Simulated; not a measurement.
Starting structure for a constructed model of the (100) surface of fcc Cu, c(2x2) surface alloy, Pb on one Cu site of the top plane (bottom of the slab: a bare face, its two planes held).

```
CELL_PARAMETERS angstrom
      2.56680     2.56680     0.00000
     -2.56680     2.56680     0.00000
      0.00000     0.00000    25.50000
ATOMIC_POSITIONS crystal
  Cu 0.50000 0.00000 0.32124
  Cu 0.00000 0.50000 0.32124
  Cu 0.00000 0.00000 0.39241
  Cu 0.50000 0.50000 0.39241
  Cu 0.50000 0.00000 0.46359
  Cu 0.00000 0.50000 0.46359
  Cu 0.00000 0.00000 0.53476
  Cu 0.50000 0.50000 0.53476
  Cu 0.50000 0.00000 0.60594
  Cu 0.00000 0.50000 0.60594
  Pb 0.00000 0.00000 0.67876
  Cu 0.50000 0.50000 0.67876
```

Method: PBE (plane waves to 420 eV, PAW).

Slab: 12 atoms, 9.1 Å thick at the start (thin: gaps and levels are the slab's own); k 10x10x1, smearing 0.1 eV, dipole-corrected; 4 atoms held, the rest relaxed; symmetry of the start imposed; no spin, no spin-orbit, no U. Held atoms (counted from 1): 1, 2, 3, 4.

Question: Which atoms move most when this structure relaxes, how far, and what energy is gained?

Answer: the energy falls by 1.26 eV. It is one candidate, not shown to be the stable structure of the face. Moves over a fifth of the largest (Å, atoms counted from 1):

| atom | Δx | Δy | Δz |
|---|---|---|---|
| Pb11 | 0.00 | 0.00 | 0.93 |

Path of the relaxation:

| step | E − E_final (eV) | largest force component (eV/Å) |
|---|---|---|
| 1 | 1.255 | 3.227 |
| 2 | 0.684 | 1.854 |
| 3 | 0.326 | 1.375 |
| 4 | 0.097 | 0.668 |
| 5 | 0.015 | 0.191 |
| 6 | 0.000 | 0.034 |
| 7 | 0.000 | 0.005 |
